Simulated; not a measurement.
Structure of liquid or glassy (it is in mid-quench) Si10Al16O44 (periodic cell): The frame is taken from the quench, at a set temperature of 2175 K (mean kinetic temperature of the ramp that ends there 2222 K), run with the CHGNet potential and a short-range wall. O atoms were pushed apart under 1.9 Å during the dynamics, to hinder bonds among them. The volume is set by the preparation, not predicted. It is a model cell: composition and starting density were chosen by hand, and all elements were melted together. The stretch lasted under a few ps.

```
CELL_PARAMETERS angstrom
      9.58633     0.00000     0.00000
      0.00000     9.58633     0.00000
      0.00000     0.00000     9.58633
ATOMIC_POSITIONS crystal
  Si 0.32486 0.42101 0.54178
  Si 0.21198 0.34455 0.02336
  Si 0.42179 0.66721 0.69515
  Si 0.68705 0.77819 0.50667
  Si 0.96639 0.74658 0.16608
  Si 0.29087 0.02834 0.07538
  Si 0.81341 0.94138 0.91773
  Si 0.31856 0.96811 0.58848
  Si 0.44082 0.59086 0.02154
  Si 0.58932 0.03032 0.10497
  Al 0.62922 0.37220 0.58904
  Al 0.94519 0.69993 0.86777
  Al 0.09490 0.47518 0.28594
  Al 0.61287 0.06387 0.65050
  Al 0.87470 0.26771 0.51161
  Al 0.69188 0.57272 0.21648
  Al 0.11691 0.18714 0.62249
  Al 0.46138 0.85089 0.26938
  Al 0.92969 0.87700 0.58823
  Al 0.63786 0.33402 0.93783
  Al 0.02434 0.05036 0.31838
  Al 0.95703 0.35392 0.83005
  Al 0.82103 0.29543 0.14538
  Al 0.17117 0.81409 0.34940
  Al 0.10088 0.94271 0.81295
  Al 0.92413 0.53080 0.59315
  O  0.94983 0.25842 0.68344
  O  0.97761 0.54175 0.77050
  O  0.01031 0.79587 0.73448
  O  0.83494 0.64269 0.13749
  O  0.32532 0.84425 0.44113
  O  0.28277 0.82497 0.67644
  O  0.78122 0.43779 0.59442
  O  0.85345 0.70777 0.52546
  O  0.30549 0.89769 0.21208
  O  0.00414 0.12431 0.47608
  O  0.95759 0.03982 0.93001
  O  0.25729 0.27421 0.57143
  O  0.06659 0.89142 0.46647
  O  0.56501 0.71357 0.63434
  O  0.72745 0.92388 0.08769
  O  0.15269 0.33281 0.87862
  O  0.06506 0.65543 0.26771
  O  0.54166 0.02787 0.28067
  O  0.60254 0.36723 0.77317
  O  0.80084 0.44873 0.26722
  O  0.76209 0.93282 0.56207
  O  0.47564 0.66657 0.18439
  O  0.70173 0.03118 0.81617
  O  0.23672 0.50499 0.43694
  O  0.63744 0.72879 0.34827
  O  0.94882 0.19080 0.23124
  O  0.26844 0.19975 0.12422
  O  0.78801 0.79759 0.86889
  O  0.49296 0.40991 0.48986
  O  0.32553 0.46391 0.04215
  O  0.45261 0.06177 0.58237
  O  0.65704 0.19646 0.09282
  O  0.08628 0.37894 0.12081
  O  0.98146 0.89911 0.25010
  O  0.35532 0.51573 0.69365
  O  0.98822 0.42324 0.46018
  O  0.21113 0.95973 0.94216
  O  0.41057 0.67443 0.88234
  O  0.05006 0.75887 0.00710
  O  0.18607 0.02978 0.67533
  O  0.81629 0.36738 0.98107
  O  0.70425 0.20866 0.55317
  O  0.59919 0.52955 0.01343
  O  0.43803 0.06196 0.02445
```

Calculation: PBE, scalar-relativistic without spin-orbit coupling (plane waves to 420 eV, PAW). Sampling: the zone centre alone; Fermi-Dirac width 0.1 eV; no spin polarisation.

Question: What static pressure (without the ions' kinetic part) does the frame have on this sampling and cutoff?

Answer: 3.17 GPa

Question: Predict the force on each atom.

Answer: 
```csv
atom,Fx,Fy,Fz
Si1,4.11,0.79,0.59
Si2,2.05,-1.77,4.60
Si3,-4.63,2.46,5.27
Si4,1.42,-2.95,0.45
Si5,-1.18,0.05,-3.65
Si6,-3.80,-0.22,0.07
Si7,-1.95,7.78,3.01
Si8,-0.07,-6.23,-0.98
Si9,0.92,-0.45,1.75
Si10,1.82,3.28,2.69
Al11,-2.93,-1.63,2.37
Al12,-0.74,-1.86,1.45
Al13,-0.43,-1.76,2.65
Al14,5.43,1.37,0.86
Al15,0.01,1.45,-1.00
Al16,-2.79,2.28,-1.51
Al17,-2.26,1.57,-0.79
Al18,3.13,-2.33,2.87
Al19,1.81,-2.47,-1.46
Al20,0.41,1.53,1.78
Al21,-2.10,2.77,-0.74
Al22,0.74,2.06,3.67
Al23,1.34,-0.48,3.10
Al24,0.29,-1.90,-1.30
Al25,-0.77,-1.20,2.36
Al26,0.53,2.52,-1.49
O27,1.97,-1.54,0.45
O28,-0.72,-1.16,0.76
O29,1.49,3.81,-1.90
O30,1.79,3.99,-1.09
O31,2.57,1.66,0.45
O32,3.78,-3.40,1.95
O33,1.55,1.64,-0.29
O34,-0.77,-0.68,0.67
O35,-5.47,2.74,-4.04
O36,-0.27,2.16,3.10
O37,-0.70,-1.99,-2.22
O38,0.24,-0.79,0.36
O39,0.00,0.36,1.79
O40,3.46,1.88,-2.79
O41,-1.08,1.74,-1.81
O42,-3.33,-1.46,-5.42
O43,2.74,0.87,1.62
O44,0.20,-2.92,-2.59
O45,-1.25,-1.31,-0.90
O46,-0.64,-4.86,0.40
O47,-4.35,0.24,-0.69
O48,-1.25,0.95,-1.64
O49,-1.40,1.08,-0.80
O50,-1.99,1.81,-3.70
O51,0.17,1.72,2.43
O52,-1.23,-0.58,-0.06
O53,-1.31,-1.37,-1.04
O54,0.29,-7.23,-2.12
O55,-2.64,0.28,-0.77
O56,1.71,1.19,0.16
O57,-0.45,-0.27,0.15
O58,-0.24,0.87,-1.18
O59,-2.11,3.34,3.80
O60,-0.25,-3.33,-3.66
O61,-1.17,-0.85,-2.30
O62,1.44,-0.65,-1.56
O63,2.62,1.34,3.22
O64,0.29,1.53,-2.35
O65,-1.65,-0.90,1.64
O66,-1.40,3.07,-0.12
O67,2.57,-0.37,-3.43
O68,-1.07,-2.95,-0.28
O69,0.87,-2.80,0.98
O70,6.63,-1.52,-1.77
```
(forces in eV/Å)
